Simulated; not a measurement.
Consider a 40-atom cell of (Ga,Al)2O3 started in the beta-gallia structure, site fractions Ga 0.625, Al 0.375, short-range order +0.40 in the first shell of the mixed sites (0 is random, a negative value favours unlike neighbours), space group Pm at the end. Its start:

```yaml
crystal:
  lattice:
    - [0.00000, -6.04674, 0.00000]
    - [11.89727, 0.00000, -2.93050]
    - [-0.00318, 0.00000, 5.79936]
  atoms:
    - { symbol: Al, position: [0.00000, 0.09652, 0.80186] }
    - { symbol: Al, position: [0.50000, 0.09652, 0.80186] }
    - { symbol: Ga, position: [0.25000, 0.58454, 0.78909] }
    - { symbol: Ga, position: [0.75000, 0.58454, 0.78909] }
    - { symbol: Ga, position: [0.00000, 0.91517, 0.20935] }
    - { symbol: Ga, position: [0.50000, 0.91517, 0.20935] }
    - { symbol: Ga, position: [0.25000, 0.40221, 0.19674] }
    - { symbol: Ga, position: [0.75000, 0.40221, 0.19674] }
    - { symbol: Ga, position: [0.00000, 0.65598, 0.31413] }
    - { symbol: Ga, position: [0.50000, 0.65598, 0.31413] }
    - { symbol: Al, position: [0.25000, 0.16011, 0.31688] }
    - { symbol: Al, position: [0.75000, 0.16011, 0.31688] }
    - { symbol: Al, position: [0.00000, 0.33559, 0.67851] }
    - { symbol: Al, position: [0.50000, 0.33559, 0.67851] }
    - { symbol: Ga, position: [0.25000, 0.84929, 0.68811] }
    - { symbol: Ga, position: [0.75000, 0.84929, 0.68811] }
    - { symbol: O, position: [0.00000, 0.16250, 0.11352] }
    - { symbol: O, position: [0.50000, 0.16250, 0.11352] }
    - { symbol: O, position: [0.25000, 0.66252, 0.10455] }
    - { symbol: O, position: [0.75000, 0.66252, 0.10455] }
    - { symbol: O, position: [0.00000, 0.84134, 0.89365] }
    - { symbol: O, position: [0.50000, 0.84134, 0.89365] }
    - { symbol: O, position: [0.25000, 0.33085, 0.87798] }
    - { symbol: O, position: [0.75000, 0.33085, 0.87798] }
    - { symbol: O, position: [0.00000, 0.17375, 0.56716] }
    - { symbol: O, position: [0.50000, 0.17375, 0.56716] }
    - { symbol: O, position: [0.25000, 0.67184, 0.56267] }
    - { symbol: O, position: [0.75000, 0.67184, 0.56267] }
    - { symbol: O, position: [0.00000, 0.83145, 0.44067] }
    - { symbol: O, position: [0.50000, 0.83145, 0.44067] }
    - { symbol: O, position: [0.25000, 0.32071, 0.43695] }
    - { symbol: O, position: [0.75000, 0.32071, 0.43695] }
    - { symbol: O, position: [0.00000, 0.49177, 0.25212] }
    - { symbol: O, position: [0.50000, 0.49177, 0.25212] }
    - { symbol: O, position: [0.25000, 0.00491, 0.26369] }
    - { symbol: O, position: [0.75000, 0.00491, 0.26369] }
    - { symbol: O, position: [0.00000, 0.49299, 0.73795] }
    - { symbol: O, position: [0.50000, 0.49299, 0.73795] }
    - { symbol: O, position: [0.25000, 0.01596, 0.75441] }
    - { symbol: O, position: [0.75000, 0.01596, 0.75441] }
```

The mixing enthalpy is taken against the end members in the beta-gallia type (which need not be the stable form of Al2O3), relaxed in the same cell and mesh.

These are PBE (plane waves to 420 eV, PAW) values and carry that method's errors. Spin–orbit coupling is left out; PBE gaps are too small against experiment. Its k-point mesh 4×2×4, Fermi–Dirac width 0.01 eV.

```tsv
end member	weight	volume per atom (Å³)
Ga2O3	0.625	10.97
Al2O3	0.375	9.65
```

Q: Predict the alloy's volume, bond lengths, mixing enthalpy and gap.

A: 
| Property | Result |
|---|---|
| volume per atom | 10.45 Å³ |
| Ga–O bonds | 1.939 Å on average, from 1.843 to 2.094 (48) |
| Al–O bonds | 1.920 Å on average, from 1.791 to 2.077 (32) |
| mixing enthalpy per site of the mixed sublattice | 12 meV |
| departure of the mean lattice parameter from Vegard's line | under 0.15 %, inside the noise of the relaxations |
| PBE gap over the mesh and listed points off it | 2.60 eV |
